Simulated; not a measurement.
Start of a relaxation of (MgSe)3/(NaCl)3 rock salt (001) superlattice on MgSe:

```yaml
crystal:
  lattice:
    - [3.89453, 0.00000, 0.00000]
    - [0.00000, 3.89453, 0.00000]
    - [0.00000, 0.00000, 17.00648]
  atoms:
    - { symbol: Mg, position: [0.00000, 0.00000, 0.00000] }
    - { symbol: Se, position: [0.50000, 0.50000, 0.00000] }
    - { symbol: Mg, position: [0.50000, 0.50000, 0.16192] }
    - { symbol: Se, position: [0.00000, 0.00000, 0.16192] }
    - { symbol: Mg, position: [0.00000, 0.00000, 0.32384] }
    - { symbol: Se, position: [0.50000, 0.50000, 0.32384] }
    - { symbol: Na, position: [0.50000, 0.50000, 0.49051] }
    - { symbol: Cl, position: [0.00000, 0.00000, 0.49051] }
    - { symbol: Na, position: [0.00000, 0.00000, 0.66192] }
    - { symbol: Cl, position: [0.50000, 0.50000, 0.66192] }
    - { symbol: Na, position: [0.50000, 0.50000, 0.83333] }
    - { symbol: Cl, position: [0.00000, 0.00000, 0.83333] }
```

The numbers are results of PBE (plane waves to 420 eV, PAW), not measurements. Spin–orbit coupling is left out. Its k-point mesh 6×6×2, Fermi–Dirac width 0.01 eV.

Held fixed: cell quantities a, b, angles; free forces relaxed under 0.02 eV/Å.

Problem. What does it relax into, and how much energy is released?

Solution. The energy falls by 0.013 eV, and the end has space group P4/mmm, which the start had and the run cannot lower.

```yaml
crystal:
  lattice:
    - [3.89453, 0.00000, 0.00000]
    - [0.00000, 3.89453, 0.00000]
    - [0.00000, 0.00000, 17.05028]
  atoms:
    - { symbol: Mg, position: [0.00000, 0.00000, 0.00276] }
    - { symbol: Se, position: [0.50000, 0.50000, 0.00071] }
    - { symbol: Mg, position: [0.50000, 0.50000, 0.16192] }
    - { symbol: Se, position: [0.00000, 0.00000, 0.16192] }
    - { symbol: Mg, position: [0.00000, 0.00000, 0.32109] }
    - { symbol: Se, position: [0.50000, 0.50000, 0.32313] }
    - { symbol: Na, position: [0.50000, 0.50000, 0.49313] }
    - { symbol: Cl, position: [0.00000, 0.00000, 0.49008] }
    - { symbol: Na, position: [0.00000, 0.00000, 0.66192] }
    - { symbol: Cl, position: [0.50000, 0.50000, 0.66192] }
    - { symbol: Na, position: [0.50000, 0.50000, 0.83071] }
    - { symbol: Cl, position: [0.00000, 0.00000, 0.83376] }
```
